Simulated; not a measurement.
A structure of (Mo,W)N alloy cell MoWN2 (WC type start) off equilibrium:

```xyz
16
Lattice="-2.8745 4.9789 -0.0001 -2.8745 -4.9789 -0.0001 2.8746 0.0000 5.7778" Properties=species:S:1:pos:R:3 pbc="T T T"
W     -1.4411    -2.4978    -0.0221
W     -1.4372    -2.4896     2.8888
Mo    -2.8745    -0.0022    -0.0001
Mo    -2.8740     0.0038     2.8750
W      0.0000     0.0145     0.0000
Mo    -0.0004     0.0038     2.9026
W     -1.4334     2.4811     0.0220
Mo    -1.4372     2.4863     2.8888
N     -2.8963     3.3123     1.4155
N     -0.0148    -1.6790     4.3330
N     -1.4207     0.8319     1.4311
N     -1.4537     0.8319     4.3466
N     -4.3284     0.8541     1.4387
N      1.4541     0.8541     4.3389
N     -2.8596    -1.6790     1.4447
N      0.0220     3.3123     4.3622
```

Calculation: PBE (plane waves to 420 eV, PAW). No spin–orbit coupling; the runs are not spin-polarised. Its k-point mesh 7×7×6, Fermi–Dirac width 0.05 eV.

Q: What forces act on the atoms (eV/Å, in the order given), and what is the pressure?

A: 
```tsv
atom	Fx	Fy	Fz
W1	0.035	-0.003	0.207
W2	0.000	-0.142	0.000
Mo3	0.000	0.170	0.000
Mo4	-0.056	0.125	0.066
W5	0.000	-0.094	0.000
Mo6	0.056	0.125	-0.066
W7	-0.035	-0.003	-0.207
Mo8	0.000	-0.078	0.000
N9	0.045	0.009	-0.186
N10	0.005	-0.034	0.154
N11	-0.037	-0.001	-0.276
N12	0.037	-0.001	0.276
N13	0.028	-0.024	-0.133
N14	-0.028	-0.024	0.133
N15	-0.005	-0.034	-0.154
N16	-0.045	0.009	0.186
```

Pressure: -2.60 GPa.
